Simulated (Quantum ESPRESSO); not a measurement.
Output of a Quantum ESPRESSO run (abridged):

```
     Message from routine setup:
     using ibrav=0 with symmetry is DISCOURAGED, use correct ibrav instead
     G-vector sticks info
     --------------------
     sticks:   dense  smooth     PW     G-vecs:    dense   smooth      PW
     Sum        1027     511    151                93311    33079    5435

     bravais-lattice index     =            0
     lattice parameter (alat)  =       6.0875  a.u.
     unit-cell volume          =     690.1718 (a.u.)^3
     number of atoms/cell      =            8
     number of atomic types    =            3
     number of electrons       =        84.00
     number of Kohn-Sham states=           50
     kinetic-energy cutoff     =      50.0000  Ry
     charge density cutoff     =     400.0000  Ry
     scf convergence threshold =      1.0E-10
     mixing beta               =       0.7000
     number of iterations used =            8  plain     mixing
     Exchange-correlation= SLA  PZ   NOGX NOGC
                           (   1   1   0   0   0   0   0)

     crystal axes: (cart. coord. in units of alat)
               a(1) = (   1.000000   0.000000   0.000000 )
               a(2) = (  -0.500000   0.866025   0.000000 )
               a(3) = (   0.000000   0.000000   3.532678 )

     reciprocal axes: (cart. coord. in units 2 pi/alat)
               b(1) = (  1.000000  0.577350 -0.000000 )
               b(2) = (  0.000000  1.154701  0.000000 )
               b(3) = (  0.000000 -0.000000  0.283071 )

     ./sc_lda_v1.uspp.F.UPF
     Pseudo is Ultrasoft + core correction, Zval = 11.0
     Using radial grid of  849 points,  6 beta functions with:
     Q(r) pseudized with  6 coefficients,  rinner =    1.200   1.200   1.200
                                                       1.200   1.200

     ./cu_lda_v1.2.uspp.F.UPF
     Pseudo is Ultrasoft + core correction, Zval = 19.0
     Using radial grid of  867 points,  6 beta functions with:
     Q(r) pseudized with  8 coefficients,  rinner =    1.150   1.150   1.150
                                                       1.150   1.150

     ./o_lda_v1.2.uspp.F.UPF
     Pseudo is Ultrasoft + core correction, Zval =  6.0
     Using radial grid of  737 points,  5 beta functions with:
     Q(r) pseudized with  8 coefficients,  rinner =    0.900   0.900   0.900
                                                       0.900   0.900

     atomic species   valence    mass     pseudopotential
     Sc               11.00    44.95590     Sc( 1.00)
     Cu               19.00    63.54600     Cu( 1.00)
     O                 6.00    15.99900     O ( 1.00)

     24 Sym. Ops., with inversion, found (12 have fractional translation)

   Cartesian axes

     site n.     atom                  positions (alat units)
         1        Sc     tau(   1) = (   0.0000000   0.0000000   0.0000000  )
         2        Sc     tau(   2) = (   0.0000000   0.0000000   1.7663392  )
         3        Cu     tau(   3) = (   0.5000000   0.2886751   2.6495089  )
         4        Cu     tau(   4) = (  -0.0000000   0.5773503   0.8831696  )
         5        O      tau(   5) = (  -0.0000000   0.5773503   1.4495993  )
         6        O      tau(   6) = (   0.5000000   0.2886751   2.0830792  )
         7        O      tau(   7) = (   0.5000000   0.2886751   3.2159385  )
         8        O      tau(   8) = (  -0.0000000   0.5773503   0.3167400  )

     number of k points=    32  Fermi-Dirac smearing, width (Ry)=  0.0037
                       cart. coord. in units 2pi/alat
        k(    1) = (   0.0000000   0.0000000   0.0000000), wk =   0.0055096
        k(    2) = (   0.0000000   0.0000000   0.0943571), wk =   0.0110193
        k(    3) = (   0.0000000   0.1049728   0.0000000), wk =   0.0330579
   [... 29 lines left out ...]

     Dense  grid:    93311 G-vectors     FFT dimensions: (  40,  40, 144)

     Smooth grid:    33079 G-vectors     FFT dimensions: (  27,  27, 100)

     Initial potential from superposition of free atoms

     starting charge      81.9959, renormalised to      84.0000

     Self-consistent Calculation

     iteration #  1     ecut=    50.00 Ry     beta= 0.70
     Davidson diagonalization with overlap
     ethr =  1.00E-02,  avg # of iterations =  2.0

     total energy              =   -1124.82170802 Ry
     estimated scf accuracy    <       1.81587345 Ry

     iteration #  2     ecut=    50.00 Ry     beta= 0.70
     Davidson diagonalization with overlap
     ethr =  2.16E-03,  avg # of iterations =  7.9

     total energy              =   -1115.18089789 Ry
     estimated scf accuracy    <     106.58086302 Ry

     iteration #  3     ecut=    50.00 Ry     beta= 0.70
     Davidson diagonalization with overlap
     ethr =  2.16E-03,  avg # of iterations =  7.0

     total energy              =   -1125.61297935 Ry
     estimated scf accuracy    <       3.51767182 Ry

   [... 14 blocks of this kind left out ...]

     iteration # 18     ecut=    50.00 Ry     beta= 0.70
     Davidson diagonalization with overlap
     ethr =  7.72E-12,  avg # of iterations =  4.0

     total energy              =   -1125.70717941 Ry
     estimated scf accuracy    <          5.3E-10 Ry

     iteration # 19     ecut=    50.00 Ry     beta= 0.70
     Davidson diagonalization with overlap
     ethr =  6.34E-13,  avg # of iterations =  2.4

     End of self-consistent calculation

          k = 0.0000 0.0000 0.0000 (  4081 PWs)   bands (ev):

  -101.5196-101.5196 -59.5647 -59.5646 -59.2797 -59.2797 -59.2797 -59.2797
   -39.3485 -39.3485 -18.4265 -18.4239 -18.0623 -18.0623 -18.0622 -18.0622
    -9.4725  -9.2816  -8.3901  -8.1403   2.1930   3.4843   3.9209   4.4151
     4.4151   4.6615   4.6615   5.6906   5.9651   5.9651   5.9861   6.0658
     6.7549   6.7549   7.5282   7.5282   7.5330   7.5330   7.8907   7.8907
     8.5815   8.5815  11.3723  12.1631  12.1631  12.1781  12.1781  12.6191
    12.8780  13.0620

          k = 0.0000 0.0000 0.0944 (  4098 PWs)   bands (ev):

  -101.5196-101.5196 -59.5647 -59.5646 -59.2797 -59.2797 -59.2797 -59.2797
   -39.3485 -39.3485 -18.4259 -18.4245 -18.0623 -18.0623 -18.0623 -18.0623
    -9.4317  -9.3378  -8.3194  -8.1960   2.3796   2.8981   4.4656   4.4656
     4.5861   4.5861   4.6086   5.3606   6.0127   6.0490   6.1401   6.1401
     6.5166   6.5166   7.5294   7.5294   7.5317   7.5317   8.1141   8.1141
     8.4436   8.4436  11.6945  12.1674  12.1674  12.1749  12.1749  12.4114
    12.7208  12.9410

   [... 30 blocks of this kind left out ...]

     the Fermi energy is    10.0553 ev

!    total energy              =   -1125.70717941 Ry
     estimated scf accuracy    <          5.9E-11 Ry
     smearing contrib. (-TS)   =      -0.00000000 Ry
     internal energy E=F+TS    =   -1125.70717941 Ry

     The total energy is F=E-TS. E is the sum of the following terms:
     one-electron contribution =    -802.63286464 Ry
     hartree contribution      =     438.09232962 Ry
     xc contribution           =    -131.71012255 Ry
     ewald contribution        =    -629.45652183 Ry

     convergence has been achieved in  19 iterations

     Forces acting on atoms (cartesian axes, Ry/au):

     atom    1 type  1   force =    -0.00000000    0.00000000    0.00000000
     atom    2 type  1   force =     0.00000000    0.00000000    0.00000000
     atom    3 type  2   force =     0.00000000    0.00000000    0.00000000
     atom    4 type  2   force =     0.00000000   -0.00000000    0.00000000
     atom    5 type  3   force =    -0.00000000    0.00000000    0.00029163
     atom    6 type  3   force =     0.00000000   -0.00000000   -0.00029163
     atom    7 type  3   force =     0.00000000    0.00000000    0.00029163
     atom    8 type  3   force =    -0.00000000   -0.00000000   -0.00029163

     Total force =     0.000583     Total SCF correction =     0.000002

          total   stress  (Ry/bohr**3)                   (kbar)     P=      -79.64
  -0.00046534  -0.00000000   0.00000000          -68.45       -0.00        0.00
  -0.00000000  -0.00046534   0.00000000           -0.00      -68.45        0.00
   0.00000000   0.00000000  -0.00069343            0.00        0.00     -102.01

   JOB DONE.
```

### Question
What input produced this log?

### Answer
Other spellings and defaults could give the same log, and not every line can be read from it. The input that was run (DFT, LDA (PZ), plane waves, GBRV 1.5 ultrasoft (LDA) pseudopotentials):

```fortran
&control
  calculation = 'scf'
  prefix = 'ScCuO2'
  outdir = './tmp/'
  pseudo_dir = './'
  tprnfor = .true.
  tstress = .true.
/
&system
  ibrav = 0
  celldm(1) = 6.087526036
  nat = 8
  ntyp = 3
  ecutwfc = 50
  ecutrho = 400
  occupations = 'smearing'
  smearing = 'fd'
  degauss = 0.0036749
/
&electrons
  conv_thr = 1.0d-10
/
ATOMIC_SPECIES
Sc    44.9559  sc_lda_v1.uspp.F.UPF
Cu    63.5460  cu_lda_v1.2.uspp.F.UPF
O     15.9990  o_lda_v1.2.uspp.F.UPF
ATOMIC_POSITIONS crystal
Sc    0.000000000    0.000000000    0.000000000
Sc    0.000000000    0.000000000    0.500000000
Cu    0.666666667    0.333333333    0.750000000
Cu    0.333333333    0.666666667    0.250000000
O     0.333333333    0.666666667    0.410340000
O     0.666666667    0.333333333    0.589660000
O     0.666666667    0.333333333    0.910340000
O     0.333333333    0.666666667    0.089660000
K_POINTS automatic
11 11 3  0 0 0
CELL_PARAMETERS alat
   1.000000000     0.000000000     0.000000000
  -0.500000000     0.866025404     0.000000000
   0.000000000     0.000000000     3.532678488
```

The starting cell comes from a database of computed structures (which also holds hypothetical and non-ambient phases and stackings), without a prior relaxation at this level. With a pressure of about -8 GPa the cell is away from its equilibrium volume at this level.
